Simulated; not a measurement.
The reference is Rb₂InAgCl₆ (space group Fm-3m, No. 225; a = 10.5571 Å; a cell from a computed database, its experimental status unchecked). Axes: x, y, z lie along the cube axes.

Level of theory: PBE, no spin-orbit coupling.

For the base:

* **Valence-band top at Γ**: 0.00, 0.00, -0.92 eV

One thing is altered: tensor shear ε_xy = −1.43 % (engineering shear γ = -0.0286); the atoms relax in the strained cell.

Q: What does the calculation give for the stress, valence-band top at Γ and energy relative to the base after the change?

A: The stress (xx, yy, zz, yz, xz, xy; compression positive) comes out as (0.02, 0.02, -0.01, 0.00, 0.00, 0.24) GPa; the valence-band top at Γ (three highest levels, from the VBM) becomes 0.00, -0.01, -0.91 eV (base: 0.00, 0.00, -0.92 eV); the energy increases by 0.6 meV/atom.

The levels and masses belong to the bands next to the band gap. No phonon test of stability was made.
